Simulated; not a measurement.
Input of the mobility step, PBEsol, finite-displacement electron-phonon coupling, linearised Boltzmann equation run with an electronic-structure code, Si (Fd-3m). Condition of this run: hydrostatic pressure 4 GPa (the target of the relaxation).

Input:
```
crystal:
  lattice:
    - [0.0, 2.6815492299, 2.6815492299]
    - [2.6815492299, 0.0, 2.6815492299]
    - [2.6815492299, 2.6815492299, 0.0]
  atoms:
    - { symbol: Si, position: [0.0, 0.0, 0.0] }
    - { symbol: Si, position: [0.25, 0.25, 0.25] }
kpoints:
  mp_grid: { grid: [8, 8, 8] }
hamiltonian:
  xc: pbesol
  pseudopotentials: { kind: paw }
scf:
  occupations: { method: fixed }
phonons:
  supercell: [4, 4, 4]
  carrier_mobility: { temperatures: [150, 200, 250, 300, 350, 400, 500, 600] }
```

An excerpt of its output:

```
--- Carrier mobility (electrons): potentials and phonons of a 4×4×4 supercell ---
  scattering by the run's harmonic phonons alone; scattering by impurities, by other carriers and their screening is left out, and so is spin–orbit coupling
  band edge at 6.9754 eV
  valley at (0.0000 0.4300 0.4300), 6 points alike, 0.00 meV above the edge
  a displaced site's charge and quadrupole, each over the dielectric constant: up to 0.000 e and 0.514 e·Å; the charges' sum missed by 0.099 e
  the run chose the mesh 100×100×100 (1.5 steps from a valley's bottom to the thermal energy of 150 K, as the couplings on a denser one leave too little of the memory); type phonons.carrier_mobility.mesh for another
  mobility, cm²/(V·s), of a tensor a third of its trace; what the velocities' spread within the cells of the mesh adds; mean energy transported, in kT; Lorenz number, in (k/e)²:
           mesh  steps/k_T     T (K)         cm⁻³     solution         MRTA        SERTA  in cells    energy    Lorenz
    100×100×100       1.45    150.00          few     7.3492e3     7.3222e3     7.0953e3    8.24 %     1.809     1.401
    100×100×100       1.67    200.00          few     3.9822e3     3.9712e3     3.8606e3    6.29 %     1.737     1.268
    100×100×100       1.87    250.00          few     2.4160e3     2.4109e3     2.3514e3    5.16 %     1.685     1.236
    100×100×100       2.04    300.00          few     1.5945e3     1.5918e3     1.5568e3    4.43 %     1.649     1.247
    100×100×100       2.21    350.00          few     1.1201e3     1.1186e3     1.0964e3    3.91 %     1.625     1.277
    100×100×100       2.36    400.00          few     8.2469e2     8.2376e2     8.0900e2    3.52 %     1.609     1.316
    100×100×100       2.64    500.00          few     4.9492e2     4.9450e2     4.8715e2    2.98 %     1.596     1.402
    100×100×100       2.89    600.00          few     3.2681e2     3.2658e2     3.2253e2    2.60 %     1.597     1.490
       50×50×50       0.72    150.00          few     7.8128e3     7.7836e3     7.7450e3   31.72 %     1.743     1.398
       50×50×50       0.83    200.00          few     4.1150e3     4.1032e3     4.0759e3   24.80 %     1.702     1.272
       50×50×50       0.93    250.00          few     2.4656e3     2.4601e3     2.4429e3   20.60 %     1.663     1.242
       50×50×50       1.02    300.00          few     1.6174e3     1.6145e3     1.6034e3   17.78 %     1.636     1.254
       50×50×50       1.10    350.00          few     1.1327e3     1.1311e3     1.1237e3   15.75 %     1.616     1.283
       50×50×50       1.18    400.00          few     8.3258e2     8.3158e2     8.2639e2   14.21 %     1.604     1.321
       50×50×50       1.32    500.00          few     4.9881e2     4.9836e2     4.9567e2   12.02 %     1.593     1.405
       50×50×50       1.45    600.00          few     3.2917e2     3.2892e2     3.2746e2   10.52 %     1.596     1.492
  SERTA leaves out what is scattered into a state
  not converged in the mesh: from the mesh of half the divisions the mobility moves by up to 6.31 %; 8.2 % of it stand in the velocities' spread within the cells; MRTA moves by up to 6.30 %
  the changes of the potential over all sites missed a rigid shift's by 0.01 % (the site terms' by 0.47 %)
  the long waves of the potentials, up to 0.507 1/Å, are read off 3 elongated supercells
  the phonons are corrected at the wavevectors of the elongated supercells: the repeat alone misses a frequency there by up to 9.34 %, and what leaves one of them out by up to 6.42 %
```

Scattering by harmonic phonons alone: no impurities, screening or carrier-carrier scattering, bands fixed at 0 K. From a coarser fine mesh the values given move by up to 6 %. The mesh was bound by memory.
